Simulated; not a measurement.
Al (fcc), Σ19 (331) [1-10] symmetric tilt. One Cu atom replaces one Al atom in a bicrystal of 36 atoms (one solute to 36 Å² of one boundary, a high coverage); atoms relaxed, cell held. Energies count from the site farthest from both boundaries, which lies only 4.0 Å away; negative means that the solute is drawn to the site. The cell is neutral. k-points: Γ-centred 3×11×2 mesh; occupations: Fermi-Dirac, 0.10 eV; spin polarisation not allowed. Scalar-relativistic, no spin-orbit coupling.

Sites tried, by distance from the nearest boundary plane (Å): 0.00, 0.00, 1.31, 1.85.

Question: Does Cu segregate by PBE, and with what energy at each site?

Answer: 0.00 Å: 1.59 eV; 0.00 Å: 1.59 eV; 1.31 Å: 1.22 eV; 1.85 Å: 1.56 eV. No site tried binds it by more than 0.05 eV.
